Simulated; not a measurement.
Start of a relaxation of Mo 3C with twin stacking, 8 layers (in a parent form that need not be the stable one):

```xyz
8
Lattice="2.8305 0.0000 0.0000 -1.4152 2.4512 0.0000 0.0000 0.0000 18.4884" Properties=species:S:1:pos:R:3 pbc="T T T"
Mo     0.0000     0.0000     0.0000
Mo     0.0000     1.6342     2.3111
Mo     0.0000     3.2683     4.6221
Mo     0.0000     0.0000     6.9332
Mo     0.0000     1.6342     9.2442
Mo     0.0000     0.0000    11.5553
Mo     0.0000     3.2683    13.8663
Mo     0.0000     1.6342    16.1774
```

Computed with PBE (plane waves to 420 eV, PAW). Spin–orbit coupling is left out; the runs are not spin-polarised. Its k-point mesh 21×21×3, Fermi–Dirac width 0.05 eV.

Held fixed: cell quantities a, b, gamma; free forces relaxed under 0.01 eV/Å.

### Question
What does it relax into, and how much energy is released?

### Answer
The energy falls by 0.013 eV, and the end has space group P6_3/mmc, which the start had and the run cannot lower.

```xyz
8
Lattice="2.8305 0.0000 0.0000 -1.4152 2.4512 0.0000 0.0000 0.0000 18.5506" Properties=species:S:1:pos:R:3 pbc="T T T"
Mo     0.0000     0.0000     0.0000
Mo     0.0000     1.6342     2.3441
Mo     0.0000     3.2683     4.6376
Mo     0.0000     0.0000     6.9312
Mo     0.0000     1.6342     9.2753
Mo     0.0000     0.0000    11.6194
Mo     0.0000     3.2683    13.9129
Mo     0.0000     1.6342    16.2065
```
